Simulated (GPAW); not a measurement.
Band structure of Hf (P1, 4 atoms in the cell).

```xyz
4
Lattice="3.1822 0.0000 0.0000 -1.5911 2.7558 0.0000 0.0000 0.0000 10.2386" Properties=species:S:1:pos:R:3 pbc="T T T"
Hf     0.0309     0.0064    -0.0765
Hf    -0.0013     0.0067     5.0934
Hf     0.0085     1.8470     2.6040
Hf     1.5530     0.8958     7.7371
```

Method of the run: PBE, GPAW PAW datasets PBE (gpaw-data 1.0.1) (plane waves; GPAW).

Settings: mode = pw; ecut = 600 eV; xc = PBE; kpts = 7 7 2; mesh shift (steps) = 0 0 0; occupations.name = fermi-dirac; occupations.width = 0.05 eV; nbands = -12; symmetry.symmorphic = false; symmetry.tolerance = 0.0005; maxiter = 150; bandpath_npoints = 40.

The starting cell was generated: these elements placed on a structure prototype, without a prior relaxation; it need not be a known phase or ordering of this composition. Its atoms were displaced at random from the sites of space group no. 194. Spin-orbit coupling is off.

Levels in eV from the Fermi level, bands 21 to 28:
```
point     21     22     23     24     25     26    27    28
-----  -----  -----  -----  -----  -----  -----  ----  ----
Γ      -0.30   0.42   0.54   1.00   1.00   1.11  1.12  1.49
M      -1.64  -1.57  -1.20  -0.27   0.05   0.96  1.21  1.42
K      -1.67  -1.64  -1.34  -1.29  -0.20  -0.02  0.00  0.39
A      -0.14  -0.01   0.95   1.13   1.15   1.16  1.19  1.21
L      -1.91  -1.84  -0.30  -0.27   0.68   0.76  1.37  1.40
H      -1.55  -1.55  -1.33  -1.29   0.00   0.03  0.07  0.12
```

Bands cross the Fermi level along this path, so the cell is metallic at this level.
